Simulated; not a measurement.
Step 5 of a relaxation of a melt-quenched model of amorphous Si21O42 on fcc Ir (111). It is a model cell: composition and starting density were chosen by hand.

```yaml
crystal:
  lattice:
    - [8.21159, 0.00000, 0.00000]
    - [0.00000, 9.48193, 0.00000]
    - [0.00000, 0.00000, 21.78804]
  atoms:
    - { symbol: Ir, position: [0.00222, 0.16757, 0.02094] }
    - { symbol: Ir, position: [0.16967, 0.41527, 0.01810] }
    - { symbol: Ir, position: [0.00664, 0.67489, 0.02068] }
    - { symbol: Ir, position: [0.17197, 0.92345, 0.01074] }
    - { symbol: Ir, position: [0.33944, 0.16791, 0.02091] }
    - { symbol: Ir, position: [0.50817, 0.41942, 0.01972] }
    - { symbol: Ir, position: [0.34102, 0.66619, 0.01559] }
    - { symbol: Ir, position: [0.50968, 0.92432, 0.01967] }
    - { symbol: Ir, position: [0.66297, 0.17230, 0.00870] }
    - { symbol: Ir, position: [0.83916, 0.41675, 0.02012] }
    - { symbol: Ir, position: [0.67086, 0.67607, 0.01492] }
    - { symbol: Ir, position: [0.83482, 0.92751, 0.01939] }
    - { symbol: Ir, position: [0.17117, 0.08478, 0.11808] }
    - { symbol: Ir, position: [0.00511, 0.33784, 0.12020] }
    - { symbol: Ir, position: [0.17401, 0.58508, 0.11927] }
    - { symbol: Ir, position: [0.00542, 0.83915, 0.11871] }
    - { symbol: Ir, position: [0.50410, 0.08755, 0.12056] }
    - { symbol: Ir, position: [0.33776, 0.33763, 0.11981] }
    - { symbol: Ir, position: [0.50441, 0.58703, 0.11776] }
    - { symbol: Ir, position: [0.33540, 0.83613, 0.11588] }
    - { symbol: Ir, position: [0.83491, 0.08879, 0.12038] }
    - { symbol: Ir, position: [0.66755, 0.33791, 0.12138] }
    - { symbol: Ir, position: [0.83699, 0.58777, 0.11982] }
    - { symbol: Ir, position: [0.66999, 0.83672, 0.11976] }
    - { symbol: Ir, position: [0.00470, 0.00546, 0.22026] }
    - { symbol: Ir, position: [0.17081, 0.25392, 0.21990] }
    - { symbol: Ir, position: [0.00090, 0.50492, 0.22013] }
    - { symbol: Ir, position: [0.17137, 0.75370, 0.21923] }
    - { symbol: Ir, position: [0.33791, 0.00441, 0.22083] }
    - { symbol: Ir, position: [0.50346, 0.25570, 0.22503] }
    - { symbol: Ir, position: [0.33805, 0.50435, 0.22173] }
    - { symbol: Ir, position: [0.50215, 0.75721, 0.22165] }
    - { symbol: Ir, position: [0.66952, 0.00481, 0.21965] }
    - { symbol: Ir, position: [0.83374, 0.25389, 0.22208] }
    - { symbol: Ir, position: [0.66593, 0.50361, 0.22234] }
    - { symbol: Ir, position: [0.83771, 0.75560, 0.21945] }
    - { symbol: Ir, position: [0.00461, 0.17192, 0.32153] }
    - { symbol: Ir, position: [0.16410, 0.42212, 0.31975] }
    - { symbol: Ir, position: [0.00338, 0.67043, 0.32090] }
    - { symbol: Ir, position: [0.16986, 0.92221, 0.32013] }
    - { symbol: Ir, position: [0.32650, 0.17262, 0.32012] }
    - { symbol: Ir, position: [0.49945, 0.42618, 0.32695] }
    - { symbol: Ir, position: [0.33281, 0.67563, 0.32005] }
    - { symbol: Ir, position: [0.50777, 0.92041, 0.32400] }
    - { symbol: Ir, position: [0.67544, 0.16881, 0.32295] }
    - { symbol: Ir, position: [0.83752, 0.42274, 0.32136] }
    - { symbol: Ir, position: [0.67426, 0.67314, 0.31978] }
    - { symbol: Ir, position: [0.84423, 0.91800, 0.31917] }
    - { symbol: Si, position: [0.93422, 0.42603, 0.91806] }
    - { symbol: Si, position: [0.07158, 0.25347, 0.64648] }
    - { symbol: Si, position: [0.87702, 0.07434, 0.56439] }
    - { symbol: Si, position: [0.67366, 0.17435, 0.77694] }
    - { symbol: Si, position: [0.71652, 0.62431, 0.51669] }
    - { symbol: Si, position: [0.85661, 0.43742, 0.73313] }
    - { symbol: Si, position: [0.40235, 0.80122, 0.51010] }
    - { symbol: Si, position: [0.08319, 0.87246, 0.86057] }
    - { symbol: Si, position: [0.04093, 0.77381, 0.53537] }
    - { symbol: Si, position: [0.84737, 0.71851, 0.93073] }
    - { symbol: Si, position: [0.50305, 0.40372, 0.47917] }
    - { symbol: Si, position: [0.59141, 0.13012, 0.64753] }
    - { symbol: Si, position: [0.32499, 0.47951, 0.89006] }
    - { symbol: Si, position: [0.42962, 0.86429, 0.64360] }
    - { symbol: Si, position: [0.14546, 0.58168, 0.78615] }
    - { symbol: Si, position: [0.10622, 0.76432, 0.67584] }
    - { symbol: Si, position: [0.41471, 0.39827, 0.61266] }
    - { symbol: Si, position: [0.63544, 0.25065, 0.90562] }
    - { symbol: Si, position: [0.63319, 0.62905, 0.65965] }
    - { symbol: Si, position: [0.57484, 0.08147, 0.47121] }
    - { symbol: Si, position: [0.00097, 0.01432, 0.74315] }
    - { symbol: O, position: [0.69113, 0.46281, 0.49143] }
    - { symbol: O, position: [0.57833, 0.78849, 0.68050] }
    - { symbol: O, position: [0.20937, 0.76667, 0.49296] }
    - { symbol: O, position: [0.15499, 0.62237, 0.71359] }
    - { symbol: O, position: [0.55257, 0.12836, 0.72085] }
    - { symbol: O, position: [0.89708, 0.68697, 0.49855] }
    - { symbol: O, position: [0.61451, 0.04108, 0.39897] }
    - { symbol: O, position: [0.77149, 0.06783, 0.62883] }
    - { symbol: O, position: [0.83198, 0.07564, 0.76972] }
    - { symbol: O, position: [0.39694, 0.44942, 0.54084] }
    - { symbol: O, position: [0.96573, 0.86303, 0.70755] }
    - { symbol: O, position: [0.48690, 0.37926, 0.90449] }
    - { symbol: O, position: [0.88982, 0.85142, 0.88450] }
    - { symbol: O, position: [0.01030, 0.19890, 0.57832] }
    - { symbol: O, position: [0.71702, 0.33898, 0.76320] }
    - { symbol: O, position: [0.43156, 0.46589, 0.41530] }
    - { symbol: O, position: [0.30280, 0.49768, 0.81554] }
    - { symbol: O, position: [0.45974, 0.02251, 0.61874] }
    - { symbol: O, position: [0.56328, 0.28247, 0.61572] }
    - { symbol: O, position: [0.76813, 0.58152, 0.70989] }
    - { symbol: O, position: [0.19202, 0.92038, 0.91910] }
    - { symbol: O, position: [0.40249, 0.76946, 0.58290] }
    - { symbol: O, position: [0.12680, 0.72189, 0.82771] }
    - { symbol: O, position: [0.98233, 0.93654, 0.54520] }
    - { symbol: O, position: [0.44134, 0.96474, 0.49263] }
    - { symbol: O, position: [0.09004, 0.12578, 0.69662] }
    - { symbol: O, position: [0.14364, 0.40521, 0.91440] }
    - { symbol: O, position: [0.82193, 0.30626, 0.88406] }
    - { symbol: O, position: [0.34651, 0.63094, 0.92384] }
    - { symbol: O, position: [0.93642, 0.36349, 0.67267] }
    - { symbol: O, position: [0.47315, 0.52579, 0.65798] }
    - { symbol: O, position: [0.10686, 0.98885, 0.80590] }
    - { symbol: O, position: [0.71360, 0.63112, 0.59123] }
    - { symbol: O, position: [0.06649, 0.71400, 0.60558] }
    - { symbol: O, position: [0.74601, 0.09498, 0.50873] }
    - { symbol: O, position: [0.26434, 0.86669, 0.68267] }
    - { symbol: O, position: [0.58828, 0.15503, 0.84430] }
    - { symbol: O, position: [0.56302, 0.71350, 0.48503] }
    - { symbol: O, position: [0.87598, 0.57739, 0.88782] }
    - { symbol: O, position: [0.24618, 0.33143, 0.63802] }
    - { symbol: O, position: [0.48903, 0.23312, 0.47536] }
    - { symbol: O, position: [0.99300, 0.46959, 0.78588] }
```

The numbers are results of PBE, scalar-relativistic without spin-orbit coupling (plane waves to 420 eV, PAW), not measurements. Sampling: a 2×2×1 Γ-centred mesh; Fermi-Dirac width 0.1 eV; no spin polarisation.

### Question
List the forces that the calculation returns.

### Answer

```
atom     Fx     Fy     Fz
----  -----  -----  -----
Ir1    0.03   0.04  -0.02
Ir2    0.06   0.09   0.41
Ir3   -0.07  -0.10  -0.08
Ir4    0.04  -0.04   0.05
Ir5   -0.01   0.10  -0.06
Ir6   -0.04   0.06  -0.05
Ir7   -0.02  -0.09   0.03
Ir8   -0.02  -0.04  -0.02
Ir9    0.00  -0.11   0.03
Ir10   0.23   0.03  -0.22
Ir11  -0.05   0.02   0.08
Ir12  -0.04   0.04  -0.03
Ir13   0.01   0.00   0.01
Ir14  -0.04   0.02   0.02
Ir15  -0.02   0.02  -0.06
Ir16   0.00   0.01   0.02
Ir17   0.03   0.01  -0.04
Ir18  -0.02   0.00  -0.01
Ir19   0.00   0.02  -0.01
Ir20  -0.01   0.03  -0.01
Ir21   0.01  -0.02   0.01
Ir22   0.04   0.00  -0.04
Ir23   0.00  -0.01  -0.02
Ir24   0.01  -0.03   0.01
Ir25   0.00   0.03   0.02
Ir26   0.01   0.01  -0.01
Ir27  -0.01  -0.01  -0.02
Ir28   0.00   0.02   0.02
Ir29   0.01  -0.02   0.00
Ir30   0.01   0.00   0.02
Ir31   0.02  -0.03   0.00
Ir32   0.00   0.02   0.01
Ir33   0.00   0.00  -0.01
Ir34  -0.01  -0.01   0.03
Ir35   0.00  -0.02  -0.01
Ir36   0.01  -0.01   0.02
Ir37  -0.02   0.00   0.00
Ir38   0.00  -0.02   0.02
Ir39  -0.01   0.01   0.00
Ir40   0.01  -0.01  -0.02
Ir41  -0.02   0.01  -0.03
Ir42  -0.01   0.01  -0.02
Ir43  -0.01   0.01   0.03
Ir44  -0.01  -0.01   0.00
Ir45  -0.01   0.00  -0.02
Ir46   0.02   0.00   0.01
Ir47   0.00  -0.01  -0.01
Ir48  -0.01   0.01   0.00
Si49  -0.24   0.07   0.38
Si50   0.01  -0.01   0.00
Si51  -0.04   0.01  -0.04
Si52   0.03  -0.06  -0.06
Si53  -0.02  -0.01  -0.03
Si54  -0.08   0.00  -0.09
Si55   0.04   0.02  -0.02
Si56   0.02   0.05   0.08
Si57  -0.01   0.00  -0.04
Si58   0.09  -0.01   0.12
Si59   0.00   0.01  -0.03
Si60   0.01  -0.03  -0.01
Si61   0.17   0.25   0.01
Si62  -0.01  -0.02  -0.05
Si63  -0.07   0.11  -0.11
Si64  -0.02   0.05  -0.06
Si65  -0.01  -0.01  -0.04
Si66  -0.01  -0.08   0.10
Si67   0.00   0.02  -0.07
Si68  -0.02  -0.01  -0.11
Si69   0.01  -0.01  -0.01
O70    0.00  -0.01   0.01
O71    0.00  -0.01   0.03
O72    0.00   0.00   0.02
O73    0.02  -0.01   0.09
O74    0.02   0.00   0.04
O75    0.03  -0.01   0.03
O76    0.01   0.06   0.05
O77   -0.01  -0.01   0.01
O78   -0.07   0.01   0.01
O79   -0.03  -0.01   0.02
O80    0.01  -0.02   0.00
O81   -0.03  -0.04   0.06
O82    0.01   0.03  -0.06
O83    0.00   0.02   0.02
O84   -0.02   0.03   0.07
O85    0.04  -0.02   0.03
O86   -0.04  -0.07   0.06
O87   -0.02   0.01   0.02
O88    0.01   0.01   0.00
O89    0.03  -0.02   0.01
O90   -0.04   0.00  -0.06
O91    0.01   0.01   0.04
O92    0.04  -0.10  -0.02
O93    0.01   0.00   0.06
O94    0.01  -0.05   0.03
O95    0.01   0.02   0.03
O96   -0.12   0.06  -0.27
O97    0.06   0.00  -0.22
O98   -0.05  -0.13  -0.08
O99    0.04   0.02   0.03
O100  -0.01   0.01   0.03
O101   0.00   0.01  -0.01
O102   0.00   0.00   0.04
O103   0.01  -0.01   0.01
O104   0.06  -0.11   0.00
O105   0.03  -0.01   0.00
O106   0.01   0.07  -0.03
O107  -0.03   0.00   0.02
O108   0.02  -0.12  -0.19
O109  -0.02   0.01  -0.02
O110   0.00   0.07   0.05
O111   0.08  -0.02   0.08
```
(forces in eV/Å)
